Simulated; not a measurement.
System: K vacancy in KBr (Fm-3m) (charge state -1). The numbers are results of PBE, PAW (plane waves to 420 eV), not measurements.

64-site cell at the relaxed PBE lattice, the Γ point alone, smearing 0.01 eV, spin-restricted, no finite-size correction. No zero-point or tunnelling terms. The charge state is imposed; whether it is stable for some Fermi level was not computed. Forms of the defect that were not tried may lie lower.

Barriers: single points on a 2×2×2 k-point mesh shifted by half a step at the bands' geometries.

The only route run: a nearby K atom hops onto the vacant site; the atom moves 4.53 Å along (0.00, -0.48, -0.48) of the unit cell; the moving atom starts with neighbours 2 Br at 3.29, Br at 3.36, Br at 3.38, Br at 3.41, Br at 3.42 Å and ends with 2 Br at 3.29, 2 Br at 3.37, 2 Br at 3.42 Å. Its barrier is 0.61 eV. The saddle point's order was not checked, and it lies on a symmetry element of the cell, where a band can be held. The defect has 12 equivalent sites to jump to, 4.74 Å away. Attempt frequency: take 10 THz as a typical guess.

Q: Estimate the defect's diffusion coefficient at 400 K, how far it wanders in 1 h, and how much an error of 0.1 eV in the barrier would matter.

A: kT = 0.0345 eV, so each jump happens at Γ = ν exp(−E/kT) = 1.0e13 × exp(−17.70) ≈ 2.1e+05 s⁻¹. For uncorrelated jumps in a cubic host D = z λ² Γ / 6 = 12 × (4.74e-8 cm)² × 2.1e+05 / 6 ≈ 9.4e-10 cm²/s. The root-mean-square distance is √(6Dt) ≈ 50 µm. An error of 0.1 eV changes D by a factor exp(0.1/kT) ≈ 18, and the distance by its square root. This is the isolated defect's own diffusivity; trapping, its concentration and zero-point motion are left out.
